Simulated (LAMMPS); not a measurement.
System: a melt of Cu (fcc) with 90 % of Cu sites Ni, 2048 atoms, cooled from 2370 K to 300 K at 1e+14 K/s, at zero pressure.

Level of theory: classical MD, pair style eam, the elements' _smf7.eam files (smf7), run in LAMMPS.

Question: What does the simulation give for the state found, the enthalpy per atom, the first peak of g(r), Ni-Ni?

Answer: state found: partly crystallised; enthalpy per atom: -4.158 eV/atom (one sample); first peak of g(r), Ni-Ni: 2.46 Å, height 5.2.

Caution: the cell keeps the atom count and shape of the starting crystal, which eases freezing.
